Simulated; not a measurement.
Structure of 3C silicon carbide, Ge on a C site (periodic cell): The frame is taken from a snapshot of dynamics held at 1300 K (mean kinetic temperature of the stretch 1208 K), run with the CHGNet potential and a short-range wall. The name is that of the starting crystal, which the dynamics can distort; the cell is held at a set size, which can lie a per cent or two off the relaxed lattice, and any defect was built in by hand and is neutral. The stretch lasted under a few ps.

```xyz
64
Lattice="8.7989 0.0000 0.0000 0.0000 8.7989 0.0000 0.0000 0.0000 8.7989" Properties=species:S:1:pos:R:3 pbc="T T T"
Si     8.6561     0.0386     0.0077
C      1.1420     1.1732     3.3325
Si     0.0233     1.9914     2.1945
C      1.2793     3.2078     1.1586
Si     2.2227     8.7329     2.1679
C      3.3552     1.2461     0.8354
Si     2.2878     2.1760     8.6612
C      3.3460     3.2927     3.3025
Si     0.0000     0.0206     4.5186
C      1.0021     1.0822     7.6824
Si     8.7623     2.0052     6.7524
C      0.9741     3.3128     5.7969
Si     2.1576     8.7174     6.6391
C      3.2803     1.0777     5.5397
Si     2.0149     2.2424     4.4781
C      3.5212     3.2345     7.6798
Si     0.1178     4.3148     0.1122
C      1.1556     5.5045     3.3507
Si     0.0077     6.5703     2.0719
C      0.9935     7.6783     1.1664
Si     2.0785     4.4001     2.2659
C      3.2566     5.4278     1.3198
Si     2.2185     6.5582     0.1960
C      3.1188     7.6391     3.2476
Si     8.6953     4.4793     4.5399
C      1.1329     5.6223     7.6351
Si     0.0251     6.6574     6.5233
C      1.0444     7.7419     5.5179
Si     2.2041     4.4736     6.7199
C      3.1859     5.6520     5.5967
Si     2.1580     6.6972     4.4016
C      3.1413     7.6132     7.5758
Si     4.2715     8.6020     8.7264
C      5.2688     1.1188     3.2945
Si     4.2762     2.3414     2.1297
C      5.5863     3.2366     1.0705
Si     6.7218     0.1420     2.4240
C      7.7567     1.1110     1.0998
Si     6.7441     2.1753     0.0155
C      7.8180     3.2563     3.3049
Si     4.2062     8.6904     4.5193
Ge     5.4945     1.0033     7.4823
Si     4.2613     2.4553     6.0824
C      5.6291     3.3767     5.4364
Si     6.9198     8.5317     6.2553
C      7.8359     1.1399     5.4086
Si     6.4768     2.0916     4.3738
C      7.6251     3.4734     7.8759
Si     4.3270     4.6335     0.0470
C      5.5515     5.5228     3.3138
Si     4.3805     6.5871     2.3097
C      5.5247     7.8673     1.1455
Si     6.7070     4.3435     2.1142
C      7.8270     5.5639     1.0206
Si     6.6727     6.6755     0.1490
C      7.8375     7.5977     3.3720
Si     4.4910     4.4914     4.4895
C      5.6529     5.5974     7.8493
Si     4.3383     6.6639     6.6116
C      5.5717     7.5719     5.4955
Si     6.6974     4.5261     6.6650
C      7.7299     5.4829     5.6481
Si     6.6165     6.6105     4.2901
C      7.7220     7.6766     7.6822
```

These are PBE, scalar-relativistic without spin-orbit coupling (plane waves to 420 eV, PAW) values and carry that method's errors. Sampling: a 2×2×2 Γ-centred mesh; Fermi-Dirac width 0.02 eV; no spin polarisation.

Task: What static pressure (without the ions' kinetic part) does the frame have on this sampling and cutoff?

Result: 5.72 GPa

Task: Which atoms bear the largest forces, and how large is the r.m.s. force component?

Result: Si11 (7.04 eV/Å along [-0.34, 0.86, -0.37]), C6 (5.94 eV/Å along [0.09, -0.74, 0.67]), C10 (5.24 eV/Å along [0.64, -0.53, 0.56]), Si49 (5.23 eV/Å along [0.57, -0.80, -0.16]), Si43 (5.17 eV/Å along [0.08, -0.15, 0.98]), Si3 (4.99 eV/Å along [0.33, 0.92, 0.20]), Si9 (4.83 eV/Å along [0.50, -0.15, -0.86]), Si19 (4.60 eV/Å along [0.10, -0.10, 0.99]). The r.m.s. component is 1.97 eV/Å.
